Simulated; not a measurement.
A computed series for Nb2CS: element substitutions

Take Nb2CS (space group P6_3/mmc, No. 194; a cell from a computed database, its experimental status unchecked) as the base.

```
Nb2CS
1.0
    3.26835     0.00000     0.00000
   -1.63417     2.83047     0.00000
    0.00000     0.00000    11.56341
Nb C S
4 2 2
Cartesian
  1.63417   0.94349  10.45215
  0.00000   1.88698   1.11126
  0.00000   1.88698   4.67044
  1.63417   0.94349   6.89297
  0.00000   0.00000   0.00000
  0.00000   0.00000   5.78171
  0.00000   1.88698   8.67256
  1.63417   0.94349   2.89085
```

Each row replaces one element on all its sites; cell and atoms are relaxed.

All numbers come from PBEsol (PAW, without spin-orbit coupling).

| variant | density | c/a ratio |
|---|---|---|
| base | 7.14 g/cm³ | 3.538 |
| C → Pb | 9.68 g/cm³ | 4.926 |
| C → B | (withheld) | (withheld) |
| C → Be | 6.55 g/cm³ | 3.454 |

Problem. Some entries are withheld; estimate them.

Solution. 
- C → B, density: 6.88 g/cm³
- C → B, c/a ratio: 3.459

No phonon test of stability was made. As relaxed here, Nb2PbS and BeNb2S are hypothetical phases, not in the database extracts checked. For Nb2BS in this form, whether it has been made was not checked. The final runs are not spin-polarised. Nb2PbS changed shape or symmetry markedly on relaxing and may have left the parent's structure type. Nb2PbS has a high density of states at the Fermi level and may be magnetic at this level.
